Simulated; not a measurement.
The reference is WS₂ in the 2H-MoS2 type structure (space group P6_3/mmc, No. 194; a = 3.115 Å, c = 11.773 Å; layered, stacked along the Cartesian z axis).

It is then changed as follows: cell and atoms relaxed at a pressure of 4.2 GPa.

Levels (PAW): PBEsol-D3(BJ) (420 eV, without spin-orbit coupling); r2SCAN (500 eV, no spin-orbit coupling); HSE06 (420 eV, scalar-relativistic without spin-orbit coupling).

One geometry, relaxed with PBEsol-D3(BJ), under each level:

| level | band gap | lowest conduction level above the VBM at special points |
|---|---|---|
| PBEsol-D3(BJ) | 0.44 eV | K 1.12 eV; H 1.28 eV; Γ 2.05 eV; A 2.10 eV |
| r2SCAN | 0.59 eV | K 1.35 eV; H 1.38 eV; Γ 2.14 eV; A 2.24 eV |
| HSE06 | [?] | [?] |

Task: Give the withheld HSE06 results.

Result: 
- HSE06, band gap: 0.95 eV
- HSE06, lowest conduction level above the VBM at special points: K 1.76 eV; H 1.76 eV; Γ 2.64 eV

Single points use the geometry relaxed with PBEsol-D3(BJ). Their cutoffs differ, which shifts pressures a little. The hybrid gap comes from the SCF mesh plus the semilocal run's edge points and a few special points and is an upper bound. Spin-orbit coupling, missing from the scalar runs, can matter with W. Load acts through the strain it causes; cell and atoms are relaxed under it. No phonon test of stability was made.
